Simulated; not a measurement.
Output of an unnamed-code run (abridged):

```
WARN the atoms were moved onto the symmetric positions of the space group found under crystal.symmetry.tolerance 1.0e-5 (fractional …
WARN dft: RAYON_NUM_THREADS=1 ignored (pool sized by the plan → 1); use --threads N
Pseudopotentials: kind: paw
Pseudopotential: Al, paw, valence charge 3
Pseudopotential: B, paw, valence charge 3
Crystal: 3 atoms, lattice volume = 25.349 Å³
Basis set: ecut = 420 eV, 491 PW (Γ), exchange–correlation on 48×48×48 points (8 copies of the dense FFT grid, shifted against one another)
Bands: 9, of which v1, the nominal top of the filled ones, is band 5 counted from 1 (4 counted from 0)
Symmetry: 12 space group operations
Space group: P6mm (ITA 183), of the structure as read, at distance tolerance 2.9e-5 Å
k-points: 126 of 1690 (time reversal used)
PAW frozen core: Al, regenerated for the run's functional, and the local potential with it
PAW frozen core: B, regenerated for the run's functional, and the local potential with it
Initial density: superposition of atomic densities (neutral atoms: chi_scale 0, normalization atom), corrected by the library's trained network
Initial wavefunctions: pseudopotential atomic-orbital guess
Eigensolver: davidson
Functional: x = pbesol(κ = 0.804, μ = 0.12345679012345678), c = pbesol(β = 0.046)
SCF iter   1: F=—  HF=-830.075795 eV  |F-HF|=—  |Δ(HF+E_count)|=         —  Δρ=2.18e-3  dr2=1.36e-3  ethr=1.77e-3  ⟨swp⟩=5.3  Hψ=7698  notcnv=0
all-band conjugate gradients solve this SCF's bands
preconditioner: auto → none
SCF iter   2: F=—  HF=-830.075671 eV  |F-HF|=—  |Δ(HF+E_count)|=   1.24e-4  Δρ=1.28e-3  dr2=5.17e-4  ethr=1.51e-5  ⟨swp⟩=1.3  Hψ=2244  notcnv=0
SCF iter   3: F=—  HF=-830.075536 eV  |F-HF|=—  |Δ(HF+E_count)|=   1.35e-4  Δρ=8.81e-5  dr2=1.69e-6  ethr=5.75e-6  ⟨swp⟩=2.5  Hψ=1507  notcnv=0
SCF iter   4: F=—  HF=-830.075534 eV  |F-HF|=—  |Δ(HF+E_count)|=   1.91e-6  Δρ=2.77e-5  dr2=1.32e-7  ethr=1.87e-8  ⟨swp⟩=2.4  Hψ=1612  notcnv=0
iter 5 did not close the SCF: its close was put off for the readings that it lacked (scf_convergence_deferred on its scf_iter line)
SCF iter   5: F=-830.075534 eV  HF=-830.075534 eV  |F-HF|=5.66e-9  |Δ(HF+E_count)|=   2.73e-8  Δρ=9.15e-6  dr2=1.23e-8  ethr=1.47e-9  ⟨swp⟩=2.5  Hψ=1594  notcnv=0
SCF iter   6: F=-830.075534 eV  HF=-830.075534 eV  |F-HF|=4.27e-11  |Δ(HF+E_count)|=   1.88e-9  Δρ=2.02e-6  dr2=2.34e-10  ethr=1.36e-10  ⟨swp⟩=3.4  Hψ=4973  notcnv=0
SCF 1 converged in 6 iterations: F = -830.075534 eV  dr2 = 2.34e-10
SCF converged after 6 iterations
Free energy (F): -830.075534 eV
Harris-Foulkes:  -830.075534 eV  (|F-HF|=4.27e-11)
Internal energy: -830.072085 eV  (E = F + TS)
E sigma→0 (E₀):  -830.073809 eV
Entropy (-TS):   -0.003450 eV (-1.150 meV/atom)
Fermi energy:    11.896409 eV
--- Per-component energies (eV) ---
  E_band       = 44.489734
  E_kinetic    = 127.660986
  E_local      = -30.479511  (includes V_loc(G=0)·N_el)
  E_nonlocal   = 31.708751
  E_hartree    = 16.810592
  E_xc         = -106.222668
  E_vxc        = -109.116394  (∫ρ·V_xc dr)
  E_paw        = -605.555301  (= ΣΔE_a)
  E_vpaw       = -8.905300  (= ΣTr[D̂ρ^β])
  E_aug_tail   = -0.000010  (compensation charges beyond the density's cutoff)
  E_ewald      = -264.043486
  E_core_change = 0.048561  (= ΣΔE_core)
  E_smearing   = -0.003450  (= −TS)
  E_closure    = 0.000000  (closes the sum)
  Σ components = -830.075534   (vs F -830.075534, Δ=0.00e0)
--- Forces (eV/Å), atoms counted from 1 ---
  atom   1  Al     0.00000000     0.00000000    -0.41037578
  atom   2  B      0.00000000     0.00000000     0.20518615
  atom   3  B      0.00000000     0.00000000     0.20518615
  max |Σ_I F_I| component: 3.48e-6 eV/Å
--- Stress (GPa, compression-positive) ---
       -0.284809      -0.000000       0.000000
       -0.000000      -0.284809       0.000000
        0.000000       0.000000       2.295346
  P = ⅓ Tr σ = 0.5752 GPa (5.752 kbar)
  The stress holds the Pulay correction. Without it, at fixed plane waves, as pw.x and ABINIT print it: P = 0.3442 GPa
--- Band table (eV; the first three rows and the last of 126) ---
  k-point 0: bands = ["-3.9730", "6.7280", "10.2391", "10.2391", "11.3048", "15.1929", "15.1929", "18.8103", "20.9670"]
  k-point 1: bands = ["-3.8563", "5.7943", "10.2961", "10.2961", "12.4626", "15.2733", "15.2733", "18.7497", "21.0675"]
  k-point 2: bands = ["-3.5119", "4.1219", "10.4514", "10.4514", "14.7967", "15.5023", "15.5023", "18.6021", "21.3271"]
  k-point 125: bands = ["2.7853", "3.9021", "4.0839", "6.0037", "7.1882", "10.4648", "20.4716", "22.4114", "23.8164"]
```

The structure:

```
CELL_PARAMETERS angstrom
      1.50049    -2.59892     0.00000
      1.50049     2.59892     0.00000
      0.00000     0.00000     3.25022
ATOMIC_POSITIONS crystal
  Al 0.00000 0.00000 0.01538
  B  0.33333 0.66667 0.50000
  B  0.66667 0.33333 0.50000
```

### Question
Write an input that gives this output.

### Answer
Other spellings and defaults could give the same log, and not every line can be read from it. The input that was run (DFT, PBEsol, plane waves, default PAW files made with PBE):

Unnamed-code input:
```yaml
crystal:
  lattice:
    - [1.500485, -2.598916, 0.000000]
    - [1.500485, 2.598916, 0.000000]
    - [0.000000, 0.000000, 3.250220]
  atoms:
    - { symbol: Al, position: [0.000000, 0.000000, 0.015384] }
    - { symbol: B, position: [0.333333, 0.666667, 0.500000] }
    - { symbol: B, position: [0.666667, 0.333333, 0.500000] }
basis:
  ecutwfc: 420.0
kpoints:
  mp_grid: { grid: [13, 13, 10] }
hamiltonian:
  xc: pbesol
  pseudopotentials: { kind: paw }
scf:
  occupations: { method: gaussian, width: 0.1 }
output:
  forces: true
  eigenvalues: true
  stress: true
```

The starting cell has typed, rounded lattice constants, without a prior relaxation at this level. Its lattice was rescaled by up to half a per cent. One atom was moved a little off its site on purpose. The unnamed code's pressure includes its estimate of the finite-basis (Pulay) stress.

The unnamed code is a first-principles code.
